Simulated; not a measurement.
The reference is MoS$_{2}$ in the 2H-MoS2 type structure (space group P6_3/mmc, No. 194; a = 3.109 Å, c = 11.709 Å; layered, stacked along the Cartesian z axis).

One thing is altered: a hydrostatic pressure of 7 GPa.

Levels (PAW, earlier PAW set): PBEsol-D3(BJ) (420 eV, scalar-relativistic without spin-orbit coupling); r2SCAN (500 eV, no spin-orbit coupling).

The geometry is relaxed with PBEsol-D3(BJ).

PBEsol-D3(BJ) lowest conduction level above the VBM at special points: K 0.70 eV; H 1.05 eV; M 1.58 eV; L 1.62 eV
PBEsol-D3(BJ) width of the top valence band: 2.10 eV
PBEsol-D3(BJ) smallest direct gap: 1.58 eV

Q: How does going to r2SCAN change the lowest conduction level above the VBM at special points, width of the top valence band and smallest direct gap?

A: The lowest conduction level above the VBM at special points changes from K 0.70 eV; H 1.05 eV; M 1.58 eV; L 1.62 eV to K 0.91 eV; H 1.14 eV; M 1.69 eV; L 1.73 eV; the width of the top valence band rises by 0.07 eV, from 2.10 eV to 2.17 eV; the smallest direct gap grows by 0.26 eV (1.58 eV → 1.84 eV).

Single points use the geometry relaxed with PBEsol-D3(BJ). Their cutoffs differ, which shifts pressures a little. Load acts through the strain it causes; cell and atoms are relaxed under it. No phonon test of stability was made. Competing high-pressure phases were not computed. The zero or small gap of MoS2 under pressure 7 GPa can change with the level of theory.
